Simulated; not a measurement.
**BP: response to strain**

Consider BP in the zinc blende structure (space group F-43m, No. 216; a = 4.548 Å). Axes: x, y, z lie along the cube axes.

Strains are applied to the cell and any free atomic positions relax; under biaxial strain the out-of-plane vector relaxes too; under stress the whole cell relaxes.

Levels (PAW, earlier PAW set): PBE (420 eV, no spin-orbit coupling); PBEsol (420 eV, spin-orbit coupling left out).

The base cell above is that of PBE; each level relaxes its own structures.

```csv
case,"band gap, PBE","band gap, PBEsol"
"biaxial strain −0.91 %, plane normal [001], relaxed out of plane",1.13 eV,[?]
"biaxial strain +1.79 %, plane normal [001], relaxed out of plane",0.92 eV,0.77 eV
uniaxial strain ε_zz = −5.10 %,0.39 eV,0.25 eV
uniaxial strain ε_zz = −1.63 %,0.98 eV,[?]
"uniaxial stress, 2 GPa tension along z",1.20 eV,1.08 eV
```

**Question.** Some entries are withheld; estimate them.

**Answer.** 
- biaxial strain −0.91 %, plane normal [001], relaxed out of plane, band gap, PBEsol: 0.99 eV
- uniaxial strain ε_zz = −1.63 %, band gap, PBEsol: 0.84 eV

PBE lies above PBEsol in every row, by 0.12 eV to 0.15 eV. They put the cases in the same order.

Beyond what the load breaks, stability against distortions was not tested. The zero or small gap of BP under uniaxial strain ε_zz = −5.10 % can change with the level of theory.
